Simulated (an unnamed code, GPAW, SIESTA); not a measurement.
Code comparison for TaCuS₂ (P6_3mc, 8 atoms in the cell)

Self-consistent single point.

```xyz
8
Lattice="3.3711 0.0000 0.0000 -1.6855 2.9194 0.0000 0.0000 0.0000 13.3313" Properties=species:S:1:pos:R:3 pbc="T T T"
Ta     1.6855     0.9731     9.9454
Ta     0.0000     1.9463     3.2798
Cu     1.6855     0.9731    12.8490
Cu     0.0000     1.9463     6.1833
S      1.6855     0.9731     4.8842
S      0.0000     1.9463    11.5498
S      0.0000     1.9463     8.3959
S      1.6855     0.9731     1.7303
```

Shared settings, as the unnamed code writes them: kpoints.mp_grid.grid = 8 8 2; scf.occupations.method = fermi_dirac; scf.occupations.width = 0.1 eV. Potentials and cutoffs stand in the table.

```tsv
code	model	pressure (GPa)	largest force (eV/Å)	cutoff
GPAW	PBEsol+U, GPAW PAW datasets PBEsol (made by gpaw-setup)	-3.13	0.081	850 eV
SIESTA	GGA PBEsol+U, numerical atomic orbitals TZP, PseudoDojo PBEsol standard norm-conserving potentials (rewritten from UPF to PSML)	-5.25	0.209	grid 300 Ry
unnamed code	PBEsol+U, PAW files made with PBE	-4.70	0.065	420 eV
```

Size of the force on each atom (eV/Å): Sizes of forces hide their directions.

| code | Ta1 | Ta2 | Cu3 | Cu4 | S5 | S6 | S7 | S8 |
|---|---|---|---|---|---|---|---|---|
| GPAW | 0.065 | 0.065 | 0.018 | 0.018 | 0.081 | 0.081 | 0.001 | 0.001 |
| SIESTA | 0.209 | 0.209 | 0.046 | 0.046 | 0.003 | 0.003 | 0.158 | 0.158 |
| unnamed code | 0.056 | 0.056 | 0.047 | 0.047 | 0.039 | 0.039 | 0.065 | 0.065 |

Hubbard term: [{species: Ta, l: d, u_eff: 2.0}] eV.

On the unnamed code's run: spin-orbit coupling is off. Spin polarisation is off. The U value is a test value, and with U on an open shell several self-consistent states can exist.

The spread over the programs that give each value: pressure within 2.12 GPa; largest force within 0.144 eV/Å.

SIESTA uses small atom-centred bases, whose incompleteness enters pressures, forces and empty levels differently from a plane-wave cutoff. The unnamed code's pressure is given at a fixed set of plane waves, as the other plane-wave codes print theirs; with its correction for the finite basis it is -4.64 GPa. The same U acts on different projectors in each program, which moves gaps, moments and pressures. In the pressure, GPAW stands apart: SIESTA and the unnamed code lie closer to each other than either does to GPAW, so the two plane-wave programs don't agree here either. In the force vectors, SIESTA (by 0.148) lies more than 0.08 eV/Å from the median of the plane-wave programs.

The starting cell comes from a database of computed structures (which also holds hypothetical and non-ambient phases and stackings), without a prior relaxation at this level.

Keys are those of the unnamed code.
